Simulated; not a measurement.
Band offsets of ZnSe less AlAs at a (110) junction, both in the zinc blende type on the lattice of AlAs, plain interfaces, from a 7/7 superlattice relaxed at PBE. Every level ran on that geometry; hybrids on coarser meshes.

Methods: PBE (plane waves to 420 eV, PAW); HSE06 (plane waves to 420 eV, PAW). Geometries and values that name no level are of the first. Scalar-relativistic, without spin–orbit coupling; PBE gaps are too small against experiment. Its k-point mesh 6×4×1, Fermi–Dirac width 0.01 eV. HSE06 ran on meshes of its own (5×4×5, 4×3×1); its edges and gaps are taken over the mesh and over extra points off it, mostly where PBE has its edges.

```tsv
level	valence offset (eV)	conduction offset (eV)	alignment
PBE	-0.43	-0.78	type II
HSE06 edges, PBE line-up	…	…	…
HSE06	…	…	–
```

**Question.** What belongs in the gaps?

**Answer.** 
- HSE06 edges, PBE line-up, valence offset (eV): -0.62
- HSE06 edges, PBE line-up, conduction offset (eV): -0.50
- HSE06 edges, PBE line-up, alignment: type II
- HSE06, valence offset (eV): -0.64
- HSE06, conduction offset (eV): -0.51

Against the last row, PBE's valence offset differs by +0.21 eV and its conduction offset by -0.27 eV (PBE less that row).
